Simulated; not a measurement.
Start of a relaxation of (ZnSe)14/(CdSe)6 wurtzite (0001) superlattice on CdSe (ZnSe held in this type, which need not be the stable form):

```xyz
40
Lattice="4.3828 0.0000 0.0000 -2.1914 3.7956 0.0000 0.0000 0.0000 65.1209" Properties=species:S:1:pos:R:3 pbc="T T T"
Zn     0.0000     2.5304     0.0000
Se     0.0000     2.5304     2.3450
Zn     2.1914     1.2652     3.1183
Se     2.1914     1.2652     5.4633
Zn     0.0000     2.5304     6.2366
Se     0.0000     2.5304     8.5816
Zn     2.1914     1.2652     9.3549
Se     2.1914     1.2652    11.6999
Zn     0.0000     2.5304    12.4732
Se     0.0000     2.5304    14.8182
Zn     2.1914     1.2652    15.5915
Se     2.1914     1.2652    17.9365
Zn     0.0000     2.5304    18.7098
Se     0.0000     2.5304    21.0548
Zn     2.1914     1.2652    21.8281
Se     2.1914     1.2652    24.1731
Zn     0.0000     2.5304    24.9464
Se     0.0000     2.5304    27.2914
Zn     2.1914     1.2652    28.0648
Se     2.1914     1.2652    30.4097
Zn     0.0000     2.5304    31.1831
Se     0.0000     2.5304    33.5280
Zn     2.1914     1.2652    34.3014
Se     2.1914     1.2652    36.6463
Zn     0.0000     2.5304    37.4197
Se     0.0000     2.5304    39.7646
Zn     2.1914     1.2652    40.5380
Se     2.1914     1.2652    42.8830
Cd     0.0000     2.5304    43.7701
Se     0.0000     2.5304    46.4604
Cd     2.1914     1.2652    47.3476
Se     2.1914     1.2652    50.0378
Cd     0.0000     2.5304    50.9250
Se     0.0000     2.5304    53.6153
Cd     2.1914     1.2652    54.5025
Se     2.1914     1.2652    57.1927
Cd     0.0000     2.5304    58.0799
Se     0.0000     2.5304    60.7701
Cd     2.1914     1.2652    61.6573
Se     2.1914     1.2652    64.3476
```

The numbers are results of PBE (plane waves to 420 eV, PAW), not measurements. Spin–orbit coupling is left out. Its k-point mesh 6×6×1, Fermi–Dirac width 0.01 eV.

Held fixed: cell quantities a, b, angles; free forces relaxed under 0.02 eV/Å.

Q: What does it relax into, and how much energy is released?

A: The energy falls by 0.761 eV, and the end has space group P3m1, which the start had and the run cannot lower.

```xyz
40
Lattice="4.3828 0.0000 0.0000 -2.1914 3.7956 0.0000 0.0000 0.0000 66.0056" Properties=species:S:1:pos:R:3 pbc="T T T"
Zn     0.0000     2.5304    -0.1990
Se     0.0000     2.5304     2.2891
Zn     2.1914     1.2652     2.9795
Se     2.1914     1.2652     5.4695
Zn     0.0000     2.5304     6.1620
Se     0.0000     2.5304     8.6513
Zn     2.1914     1.2652     9.3439
Se     2.1914     1.2652    11.8329
Zn     0.0000     2.5304    12.5257
Se     0.0000     2.5304    15.0144
Zn     2.1914     1.2652    15.7073
Se     2.1914     1.2652    18.1958
Zn     0.0000     2.5304    18.8885
Se     0.0000     2.5304    21.3768
Zn     2.1914     1.2652    22.0695
Se     2.1914     1.2652    24.5577
Zn     0.0000     2.5304    25.2503
Se     0.0000     2.5304    27.7385
Zn     2.1914     1.2652    28.4310
Se     2.1914     1.2652    30.9193
Zn     0.0000     2.5304    31.6118
Se     0.0000     2.5304    34.1001
Zn     2.1914     1.2652    34.7928
Se     2.1914     1.2652    37.2811
Zn     0.0000     2.5304    37.9755
Se     0.0000     2.5304    40.4630
Zn     2.1914     1.2652    41.1505
Se     2.1914     1.2652    43.6336
Cd     0.0000     2.5304    44.5315
Se     0.0000     2.5304    47.2075
Cd     2.1914     1.2652    48.1117
Se     2.1914     1.2652    50.7873
Cd     0.0000     2.5304    51.6901
Se     0.0000     2.5304    54.3662
Cd     2.1914     1.2652    55.2688
Se     2.1914     1.2652    57.9449
Cd     0.0000     2.5304    58.8470
Se     0.0000     2.5304    61.5233
Cd     2.1914     1.2652    62.4309
Se     2.1914     1.2652    65.1147
```
